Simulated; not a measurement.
Here is the system:

```xyz
6
Lattice="3.2790 0.0000 0.0000 -1.6395 2.7451 0.0000 0.0000 0.0000 12.7858" Properties=species:S:1:pos:R:3 pbc="T T T"
W      0.0000     1.8306     3.1965
W      1.6395     0.9145     9.5894
Se     0.0000     1.8154     7.8857
Se     1.6395     0.9298     1.4927
Se     1.6395     0.9298     4.9002
Se     0.0000     1.8154    11.2931
```

No spin polarisation.

All numbers come from plane-wave PAW DFT at the PBE-D3(BJ) level (unnamed code 420 eV), spin-orbit coupling left out, earlier PAW set. k-mesh 12×12×3 (Γ-centred); smearing 0.05 eV (Fermi–Dirac).

Question: Predict the stress and hole mass.

Answer: 
- Stress (xx, yy, zz, yz, xz, xy; compression positive) = (1.40, 7.55, 0.47, 0.00, 0.00, 0.00) GPa
- Hole mass = 0.68 mₑ along x, 1.0 mₑ along y, 1.1 mₑ along z (at Γ)

Spin-orbit coupling, missing from the scalar runs, can matter with W. The levels and masses belong to the bands next to the band gap. The cells carry an imposed strain or load. Masses are band curvatures over ±0.01 Å⁻¹ around the edge. No phonon test of stability was made. The cell was made from WSe2 in the 2H-MoS2 type structure (space group P6_3/mmc, No. 194; layered, stacked along the Cartesian z axis) by this change: uniaxial strain ε_yy = −3.33 %.
